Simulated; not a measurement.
A periodic model of amorphous Al$_{28}$O$_{44}$Zr:

```xyz
73
Lattice="9.1867 0.0000 0.0000 0.0000 9.1867 0.0000 0.0000 0.0000 9.1867" Properties=species:S:1:pos:R:3 pbc="T T T"
Al     5.2779     6.4033     2.5678
Al     0.3808     4.6251     8.4112
Al     0.6740     4.5088     5.5183
Al     0.9697     4.9933     2.2158
Al     2.9126     1.9688     6.2278
Al     0.4439     9.0390     2.3069
Al     7.8997     7.0352     7.1564
Al     3.8142     9.0167     1.1407
Al     7.5880     2.4088     6.6955
Al     5.8589     8.8285     7.6162
Al     8.3697     6.9352     3.8733
Al     5.3170     2.1886     4.4798
Al     0.6472     9.0894     5.6445
Al     6.4882     0.7825     2.1345
Al     6.9954     4.0038     0.7610
Al     5.3456     2.1758     8.7793
Al     3.5827     3.5664     2.0786
Al     0.7280     2.3891     1.0847
Al     2.8991     3.8894     8.4989
Al     3.0993     4.4646     4.5275
Al     3.5079     8.8835     3.8931
Al     5.6165     7.0770     5.4322
Al     8.4206     2.1090     4.0363
Al     7.3018     4.8190     5.2424
Al     3.3247     6.3130     0.5672
Al     7.6621     6.9492     0.8006
Al     1.2890     8.9971     8.2908
Al     5.1335     4.5937     7.1156
O      6.5268     5.6137     1.4119
O      8.7021     6.0699     5.4666
O      6.5029     1.3391     7.5410
O      8.5281     3.8564     4.2597
O      4.6801     7.5254     3.9382
O      3.8577     5.3214     2.1703
O      9.0235     6.4523     2.2428
O      6.9263     8.1723     6.0304
O      2.3599     8.8887     2.3906
O      1.8430     3.3213     2.2088
O      6.4067     5.7474     6.5479
O      2.2880     8.2065     5.1634
O      4.0407     5.4404     5.6789
O      1.6322     5.2962     3.9701
O      8.5036     6.0294     8.6087
O      8.7263     1.4158     5.6428
O      1.7998     5.3409     0.5827
O      8.6181     3.8524     6.8929
O      9.1829     8.5044     4.0295
O      4.7152     0.6159     2.4954
O      7.5954     8.5313     1.8970
O      1.5895     5.2134     7.0473
O      3.9351     5.4194     8.2947
O      8.7719     3.8757     0.9774
O      2.5358     7.7808     8.7362
O      3.9752     3.0153     7.2294
O      1.3585     3.0308     8.6406
O      1.8248     0.8194     6.9364
O      4.5666     7.8353     6.7756
O      6.2507     3.2963     5.6362
O      6.9492     7.8340     8.5743
O      6.6550     6.1169     3.9822
O      6.4998     2.2601     1.1055
O      6.2078     3.7909     8.3598
O      4.3079     3.4002     3.6852
O      2.0429     3.2219     5.3368
O      4.0180     1.1119     5.0722
O      3.9463     2.9842     0.5187
O      0.3174     8.0554     7.1015
O      6.7632     1.5504     3.7287
O      0.0301     1.5778     2.6046
O      0.6952     0.5792     0.5384
O      4.5594     7.4269     1.2180
O      4.6302     0.5028     8.8776
Zr     2.7724     6.9397     6.7122
```

Calculation: PBE, scalar-relativistic without spin-orbit coupling (plane waves to 420 eV, PAW).

A CHGNet melt-quench gave the starting glass, which DFT then relaxed. O atoms were pushed apart under 1.9 Å during the dynamics, to hinder bonds among them. The hot cell started wider than the set density and was brought back towards it in steps. It is the lowest in DFT energy of 2 quenches. It is a model cell: composition and starting density were chosen by hand, and all elements were melted together. No dispersion term was used. Its density started from a set value of 3.21 and ended at 3.32 g/cm³. The quench (nominally 410 K/ps over its main leg) was far faster than any real one, so the model tends to hold more defects than a real film. Values belong to this one cell and scatter from quench to quench. The volume was free in the relaxation, at fixed shape. Stress components on the final sampling reach 0.7 GPa.

Cut-offs for bonds: Al-Al 2.66 Å, Al-O 2.44 Å, Al-Zr 3.04 Å, O-O 1.58 Å, O-Zr 2.65 Å, Zr-Zr 3.41 Å. Two cations that share two anions don't count as bonded, nor two that share one unless they lie closer than Al-Al 2.59 Å, Al-Zr 2.95 Å, Zr-Zr 3.32 Å.

Q: Give the coordination numbers, mean bond lengths and angles.

A: 
- Mean coordination of Al by anions = 4.93 (10 with 4, 10 with 5, 8 with 6)
- Mean coordination of O = 3.27 (32 with 3, 12 with 4)
- Mean coordination of Zr by anions = 6.00 (1 with 6)
- Mean Al-O bond = 1.886 Å (spread 0.129 Å, 138 counted)
- Mean O-Zr bond = 2.182 Å (spread 0.154 Å, 6 counted)
- Bond angle at Al = mean 106.5°, spread 27.1°
- Bond angle at O = mean 112.9°, spread 18.8°
- Bond angle at Zr = mean 100.5°, spread 29.5°

Q: List the pairs of like atoms that count as bonded by the rules above.

A: There are none by these rules.

Q: What Bader charges do the atoms carry, from a run on the zone centre alone?

A: Means (range): Al +2.53 e (+2.51 to +2.55), O -1.67 e (-1.71 to -1.49), Zr +2.57 e (+2.57 to +2.57).
| atom | charge (e) |
|---|---|
| Al1 | +2.54 |
| Al2 | +2.54 |
| Al3 | +2.54 |
| Al4 | +2.53 |
| Al5 | +2.53 |
| Al6 | +2.53 |
| Al7 | +2.55 |
| Al8 | +2.51 |
| Al9 | +2.52 |
| Al10 | +2.54 |
| Al11 | +2.52 |
| Al12 | +2.53 |
| Al13 | +2.54 |
| Al14 | +2.52 |
| Al15 | +2.52 |
| Al16 | +2.55 |
| Al17 | +2.52 |
| Al18 | +2.54 |
| Al19 | +2.52 |
| Al20 | +2.51 |
| Al21 | +2.53 |
| Al22 | +2.53 |
| Al23 | +2.53 |
| Al24 | +2.53 |
| Al25 | +2.54 |
| Al26 | +2.53 |
| Al27 | +2.52 |
| Al28 | +2.55 |
| O29 | -1.69 |
| O30 | -1.70 |
| O31 | -1.68 |
| O32 | -1.69 |
| O33 | -1.68 |
| O34 | -1.69 |
| O35 | -1.67 |
| O36 | -1.66 |
| O37 | -1.67 |
| O38 | -1.69 |
| O39 | -1.71 |
| O40 | -1.49 |
| O41 | -1.59 |
| O42 | -1.67 |
| O43 | -1.67 |
| O44 | -1.69 |
| O45 | -1.69 |
| O46 | -1.68 |
| O47 | -1.68 |
| O48 | -1.68 |
| O49 | -1.67 |
| O50 | -1.56 |
| O51 | -1.66 |
| O52 | -1.70 |
| O53 | -1.58 |
| O54 | -1.71 |
| O55 | -1.68 |
| O56 | -1.68 |
| O57 | -1.50 |
| O58 | -1.70 |
| O59 | -1.68 |
| O60 | -1.71 |
| O61 | -1.69 |
| O62 | -1.68 |
| O63 | -1.71 |
| O64 | -1.68 |
| O65 | -1.69 |
| O66 | -1.70 |
| O67 | -1.67 |
| O68 | -1.70 |
| O69 | -1.69 |
| O70 | -1.68 |
| O71 | -1.68 |
| O72 | -1.67 |
| Zr73 | +2.57 |
